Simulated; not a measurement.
The reference is Sc in the hcp (Mg type) structure (space group P6_3/mmc, No. 194; a = 3.275 Å, c = 5.105 Å; relaxed with 0.1 eV smearing). Axes: x lies along a and z along c of the hexagonal cell.

The values are results of DFT with PBEsol, PAW potentials and a 420 eV plane-wave cutoff, no spin-orbit coupling, not measurements.

For the base:

The pressure comes out as 0.0 GPa.

Now apply this change: uniaxial strain ε_zz = −3.00 %, all other strain components held at zero, atoms relaxed at fixed cell.

What happens to the energy relative to the base and pressure?

The energy increases by 7.2 meV/atom; the pressure (mean of the normal stresses, compression positive) goes from zero to 1.8 GPa.

No phonon test of stability was made. The final runs are not spin-polarised.
